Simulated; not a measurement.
SnS2 (P6₃mc, No. 186; cell taken from a computed entry) was calculated with r²SCAN (PAW).

Settings: plane-wave cutoff 560 eV, 12×12×4 k mesh (along the axes of the cell as run), Fermi–Dirac smearing 0.01 eV, scalar-relativistic PAW data made under PBE.

Cell (relaxed at this level):

```xyz
6
Lattice="3.6743 0.0000 0.0000 -1.8372 3.1820 0.0000 0.0000 0.0000 12.5509" Properties=species:S:1:pos:R:3 pbc="T T T"
Sn     0.0000     2.1214     7.8443
Sn     1.8372     1.0607     1.5689
S      1.8372     1.0607     9.3059
S      0.0000     2.1214     3.0304
S      0.0000     0.0000     0.1072
S      0.0000     0.0000     6.3827
```

Problem. Predict the band gap and Γ–Γ gap.

Solution. 
- band gap = 1.78 eV (on the SCF k mesh)
- Γ–Γ gap = 2.63 eV

Note: the relaxation could not lower the start's symmetry, so the cell can be a saddle point above a distorted one; the cell has widely spaced layers and the level no dispersion term, so their spacing and the moduli can rest on weak binding.

Spin–orbit coupling is not included.

The computed numbers hold no vibrational or temperature effects.

Cost on a shared machine: very roughly 2.3 core-minutes.
